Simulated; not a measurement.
Start from HfO$_{2}$ in the fluorite structure (space group Fm-3m, No. 225; a = 5.059 Å).

The other end (x = 1) is ZrO2 in the fluorite structure (space group Fm-3m, No. 225): 10.98 Å³/atom, gap 3.89 eV; this end may not be an ambient phase.

Computed with r2SCAN (plane waves to 500 eV, PAW, no spin-orbit coupling), earlier PAW set.

For the base:

Band gap: 4.30 eV
Volume per atom: 10.79 Å³

The change: a fraction x = 0.25 of the Hf sites is given to Zr, ordered in a cell of 12 atoms (starting symmetry C2/m) and fully relaxed.

Starting cell:

```xyz
12
Lattice="0.0000 -2.5332 -2.5332 -2.5332 -2.5332 5.0665 -5.0665 2.5332 -2.5332" Properties=species:S:1:pos:R:3 pbc="T T T"
Hf     0.0000     0.0000     0.0000
Zr    -2.5332     0.0000    -2.5332
Hf    -2.5332    -2.5332     0.0000
Hf    -5.0665     0.0000     0.0000
O     -6.3331    -1.2666     1.2666
O     -3.7999    -3.7999     1.2666
O     -1.2666    -1.2666     1.2666
O     -3.7999    -1.2666    -1.2666
O     -3.7999    -1.2666     1.2666
O     -6.3331    -1.2666    -1.2666
O     -3.7999     1.2666    -1.2666
O     -1.2666    -1.2666    -1.2666
```

### Question
What does the calculation give for the mean first-shell distances, gap character, band gap and volume per atom after the change?

### Answer
The mean first-shell distances amounts to Hf–O 2.191 Å (end compound 2.191 Å), Zr–O 2.201 Å (end compound 2.204 Å); the gap character (in this cell's own zone, which can be folded) comes out as indirect, L₂ → Γ; the band gap shrinks by 0.196 eV, from 4.30 eV to 4.11 eV; the volume per atom increases by 0.05 Å³ to 10.84 Å³.

These are small ordered cells, not random alloys; other orderings at the same x differ. With Hf present, leaving out spin-orbit coupling can change the band edges. Stability against distortions was not tested. This is not the structure that HfO2 has at room temperature and ambient pressure. This is not the structure that ZrO2 has at room temperature and ambient pressure. k-point labels follow each cell's own Brillouin zone.

The program is a code for electronic structure.
